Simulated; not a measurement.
Consider a (11-20) superlattice of 2 layers of ZnSe and 6 of CdSe (both in the wurtzite type), in-plane lattice that of ZnSe; the cell holds Zn4Se16Cd12 (ZnSe held in this type, which need not be the stable form).

Level of theory: PBE (plane waves to 420 eV, PAW). No spin–orbit coupling; PBE gaps are too small against experiment. Its k-point mesh 4×4×2, Fermi–Dirac width 0.01 eV.

Predict its period and gap.

period: 18.35 Å
in-plane lattice vector: 7.010 Å
strain of bulk CdSe held on this lattice, in plane and along the normal: -7.65 and -7.10 %, then +9.16 %
PBE gap of the superlattice over the mesh and listed points off it: 0.69 eV
